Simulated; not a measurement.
**NbAs (I4_1md): the defect V_Nb+V_As**

The numbers are results of PBE, PAW (plane waves to 420 eV), not measurements. Set-up: 72-site cell; 4×4×3 shifted k-points; start: the Nb site; As 2.63 Å away; finite-size errors of tenths of an eV; the relaxation kept the symmetry of the starting site; relaxed from one start, so a lower configuration may exist; flagged in the runs: a host that isn't quite at rest in this cell.

Neighbours after relaxation, in Å: of the emptied site: As 2.47, As 2.57, As 2.57, As 2.59, As 2.59; of the emptied site: Nb 2.60, Nb 2.63, Nb 2.63, Nb 2.65, Nb 2.65.

Formation energies E_f are those of the neutral cell. Chemical conditions: As-rich (Δμ(As) = 0.00 eV, Δμ(Nb) = -1.39 eV; only phases computed here count, gases as isolated molecules at 0 K); Nb-rich (Δμ(As) = -1.39 eV, Δμ(Nb) = 0.00 eV; only phases computed here count, gases as isolated molecules at 0 K). Reference phases: As: rhombohedral As, Nb: bcc Nb.

| charge | moment (μB) | largest move off a lattice site (Å) | E_f, As-rich (eV) | E_f, Nb-rich (eV) |
|---|---|---|---|---|
| 0 | not spin-polarised | 0.17 | 5.30 | 5.30 |

Flagged in the runs: a host that isn't quite at rest in this cell.

All states together cost around 2.2 core-hours (rough).
